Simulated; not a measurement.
System: antifluorite Na2S. Method: PBEsol (plane waves, PAW).

Settings: plane-wave cutoff 520 eV, 10×10×10 k mesh, scalar-relativistic PAW data made under PBE.

Cell (measured lattice):

Space group Fm-3m (No. 225); a = b = c = 6.526 Å, α = β = γ = 90.00°

```json
[
 {"atom": "Na", "site": "8c", "symmetry": "-43m", "x": "0.2500", "y": "0.2500", "z": "0.2500"},
 {"atom": "S", "site": "4a", "symmetry": "m-3m", "x": "0.0000", "y": "0.0000", "z": "0.0000"}
]
```
(The calculation used a cell of 3 atoms; values per cell refer to that cell.)

Q: Give the computed elastic constant C12, Young modulus, elastic constant C11 and elastic constant C44.

A: 
- elastic constant C12: 15.2 GPa
- Young modulus: 44.8 GPa
- elastic constant C11: 54.0 GPa
- elastic constant C44: 17.4 GPa

Note: the cell isn't this level's own, so it is under some stress, which shifts stiffness and frequencies.

Elastic constants are with the ions relaxed.

The computed numbers hold no vibrational or temperature effects.

The program is an electronic-structure code.
